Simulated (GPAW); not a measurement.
A self-consistent single point of InCl (Cmcm, 4 atoms in the cell) with GPAW

Method: LDA (Perdew-Wang 92), GPAW PAW datasets LDA (gpaw-data 1.0.1) (plane waves; GPAW 25.7.0).

The input file:

```python
from ase import Atoms
from ase.units import GPa
from gpaw import GPAW, PW

atoms = Atoms(['In', 'In', 'Cl', 'Cl'],
              cell=[[2.174252, -6.138173, 0.000000],
                    [2.174252, 6.138173, 0.000000],
                    [0.000000, 0.000000, 4.455868]],
              scaled_positions=[[0.390300, 0.609700, 0.750000],
                                [0.609700, 0.390300, 0.250000],
                                [0.840430, 0.159570, 0.250000],
                                [0.159570, 0.840430, 0.750000]],
              pbc=True)

calc = GPAW(mode=PW(550),
            xc='LDA',
            kpts=(3, 3, 3),
            occupations={'name': 'fixed-uniform'},
            nbands=-6,
            convergence={'density': 1e-05, 'bands': -4},
            symmetry={'symmorphic': False, 'tolerance': 0.0005},
            maxiter=150,
            txt='-')

atoms.calc = calc

energy = atoms.get_potential_energy()
print('Energy (eV):', round(energy, 6))
forces = atoms.get_forces()
print('Forces (eV/Ang):')
print(forces.round(5))
stress = atoms.get_stress()
print('Stress (GPa, Voigt):', (stress / GPa).round(4))
```

Output, abridged:

```
Input parameters:
  convergence: {bands: -4,
                density: 1e-05}
  kpts: [3 3 3]
  maxiter: 150
  mode: {ecut: 550.0,
         name: pw}
  nbands: -6
  occupations: {name: fixed-uniform}
  symmetry: {symmorphic: False,
             tolerance: 0.0005}

species:
  In:
    name: Indium
    Z: 49.0
    valence: 13
    core: 36
    charge: 0.0
    file: In.LDA.gz

    # Using partial waves for In as LCAO basis

  Cl:
    name: Chlorine
    Z: 17.0
    valence: 7
    core: 10
    charge: 0.0
    file: Cl.LDA.gz

    # Using partial waves for Cl as LCAO basis

Reference energy: -344706.840110  # eV

Spin-paired calculation

Convergence criteria:
 Maximum [total energy] change in last 3 cyles: 0.0005 eV / valence electron
 Maximum integral of absolute [dens]ity change: 1e-05 electrons / valence electron
 Maximum integral of absolute [eigenst]ate change: 4e-08 eV^2 / valence electron
 Maximum number of scf [iter]ations: 150

Symmetries present (total): 8
Symmetries with fractional translations: 4
27 k-points: 3 x 3 x 3 Monkhorst-Pack grid
8 k-points in the irreducible part of the Brillouin zone
       k-points in crystal coordinates                weights
   0:     0.00000000    0.00000000    0.00000000          1/27
   1:     0.00000000    0.00000000    0.33333333          2/27
   2:     0.33333333   -0.33333333    0.00000000          2/27
   [... 5 lines left out ...]

Wave functions: Plane wave expansion
  Cutoff energy: 550.000 eV
  Number of coefficients (min, max): 3474, 3499
  Pulay-stress correction: 0.000000 eV/Ang^3 (de/decut=0.000000)

Occupation numbers: # Uniform distribution of occupation numbers

Eigensolver

Densities:
  Coarse grid: 36*36*28 grid
  Fine grid: 72*72*56 grid
  Total Charge: 0.000000

Density mixing:
  Method: separate
  Backend: pulay
  Linear mixing parameter: 0.05
  old densities: 5
  Damping of long wavelength oscillations: 50

Hamiltonian:
  XC and Coulomb potentials evaluated on a 72*72*56 grid
  External potential:
    NoExternalPotential

Number of atoms: 4
Number of atomic orbitals: 26
Number of bands in calculation: 26
Number of valence electrons: 40
Bands to converge: 22

Density initialized from atomic densities
  26 bands from LCAO basis set

Atomic positions and initial magnetic moments

Positions:
   0 In     2.174252    1.346715    3.341901    ( 0.0000,  0.0000,  0.0000)
   1 In     2.174252   -1.346715    1.113967    ( 0.0000,  0.0000,  0.0000)
   2 Cl     2.174252   -4.179236    1.113967    ( 0.0000,  0.0000,  0.0000)
   3 Cl     2.174252    4.179236    3.341901    ( 0.0000,  0.0000,  0.0000)

Unit cell:
           periodic     x           y           z      points  spacing
  1. axis:    yes    2.174252   -6.138173    0.000000    36     0.1139
  2. axis:    yes    2.174252    6.138173    0.000000    36     0.1139
  3. axis:    yes    0.000000    0.000000    4.455868    28     0.1591

  Lengths:   6.511877   6.511877   4.455868
  Angles:   90.000000  90.000000 140.989866

Effective grid spacing dv^(1/3) = 0.1485

     iter     time        total  log10-change:
                         energy   eigst   dens
iter:   1 --:--:--   -14.713390   -0.13
iter:   2 --:--:--   -14.637592   -1.28  -1.38
iter:   3 --:--:--   -14.349235   -1.79  -1.42
iter:   4 --:--:--   -14.313601   -2.16  -1.67
iter:   5 --:--:--   -14.300856   -2.70  -1.80
iter:   6 --:--:--   -14.299870c  -2.90  -2.26
iter:   7 --:--:--   -14.295172c  -3.43  -2.34
iter:   8 --:--:--   -14.295221c  -4.51  -2.71
iter:   9 --:--:--   -14.295088c  -4.77  -2.98
iter:  10 --:--:--   -14.295058c  -4.99  -3.01
iter:  11 --:--:--   -14.295049c  -6.05  -3.59
iter:  12 --:--:--   -14.295047c  -6.36  -3.60
iter:  13 --:--:--   -14.295049c  -7.06  -3.66
iter:  14 --:--:--   -14.295048c  -6.56  -4.02
iter:  15 --:--:--   -14.295047c  -7.94c -4.08
iter:  16 --:--:--   -14.295046c  -6.85  -4.12
iter:  17 --:--:--   -14.295046c  -8.05c -4.34
iter:  18 --:--:--   -14.295046c  -7.70c -4.38
iter:  19 --:--:--   -14.295046c  -7.91c -4.45
iter:  20 --:--:--   -14.295046c  -8.82c -4.59
iter:  21 --:--:--   -14.295046c  -8.75c -4.64
iter:  22 --:--:--   -14.295046c  -8.32c -4.75
iter:  23 --:--:--   -14.295046c  -8.75c -5.03c

Converged after 23 iterations.

Dipole moment: (-0.000000, -0.000000, 0.000000) |e|*Ang

Energy contributions relative to reference atoms: (reference = -344706.840110)

Kinetic:        +25.311961
Potential:      -26.857573
External:        +0.000000
XC:             -13.071282
Entropy (-ST):   +0.000000
Local:           +0.321849
SIC:             +0.000000
--------------------------
Free energy:    -14.295046
Extrapolated:   -14.295046

Showing only first 2 kpts
 Kpt  Band  Eigenvalues  Occupancy
  0    18      0.29873    2.00000
  0    19      2.01178    2.00000
  0    20      6.39129    0.00000
  0    21      7.11977    0.00000

  1    18      1.30578    2.00000
  1    19      2.11678    2.00000
  1    20      5.13312    0.00000
  1    21      6.17890    0.00000

Fermi level: 3.43856

Gap: 1.786 eV
Transition (v -> c):
  (s=0, k=6, n=19, [0.33, 0.33, 0.00]) -> (s=0, k=3, n=20, [0.33, -0.33, 0.33])
Direct/indirect transitions are different
Direct gap: 1.980 eV
Transition at: (s=0, k=3, n=19, [0.33, -0.33, 0.33])
Energy (eV): -14.295046

Forces in eV/Ang:
  0 In    0.00000    0.21427    0.00000
  1 In    0.00000   -0.21427   -0.00000
  2 Cl    0.00000   -0.00068    0.00000
  3 Cl    0.00000    0.00068    0.00000

Stress tensor:
     0.020251     0.000000     0.000000
     0.000000     0.019149     0.000000
     0.000000     0.000000     0.020551
Stress (GPa, Voigt): [3.2445 3.068  3.2927 0.     0.     0.    ]
```

The run converged in 23 iterations. GPAW prints stress with tension positive.

The starting cell comes from a database of computed structures (which also holds hypothetical and non-ambient phases and stackings), without a prior relaxation at this level. Its lattice was rescaled by up to half a per cent. With a pressure of about -3 GPa the cell is away from its equilibrium volume at this level.

Cost on one core of a shared machine: roughly 40 s.
